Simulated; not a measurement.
Reference: NbAgO3 (Pm-3m), PBEsol, rigid bands (plane waves, PAW, scalar-relativistic); axes and stresses refer to this cell.

```yaml
crystal:
  lattice:
    - [3.94989, 0.00000, 0.00000]
    - [0.00000, 3.94989, 0.00000]
    - [0.00000, 0.00000, 3.94989]
  atoms:
    - { symbol: Nb, position: [0.00000, 0.00000, 0.00000] }
    - { symbol: Ag, position: [0.50000, 0.50000, 0.50000] }
    - { symbol: O, position: [0.50000, 0.00000, 0.00000] }
    - { symbol: O, position: [0.00000, 0.50000, 0.00000] }
    - { symbol: O, position: [0.00000, 0.00000, 0.50000] }
```

- Seebeck coefficient, p-type 1e19 cm⁻³: 483 μV/K
- band gap: 1.40 eV
- Seebeck coefficient, n-type 1e19 cm⁻³: -356 μV/K

Problem. Change: spin-orbit coupling switched on. What happens to Seebeck coefficient, p-type 1e19 cm⁻³, band gap, Seebeck coefficient, n-type 1e19 cm⁻³?

Solution. Seebeck coefficient, p-type 1e19 cm⁻³ grows to 501 μV/K; band gap moves little, to 1.39 eV; Seebeck coefficient, n-type 1e19 cm⁻³ moves little, to -357 μV/K.

Seebeck coefficients are for the stated density at 300 K, with one relaxation time for all states and whether or not that doping can be reached. Spin-orbit coupling is left out unless a row names it. 

NbAgO3 (Pm-3m) is the ideal cubic perovskite, the high-temperature phase of silver niobate; at room temperature the real crystal is distorted.
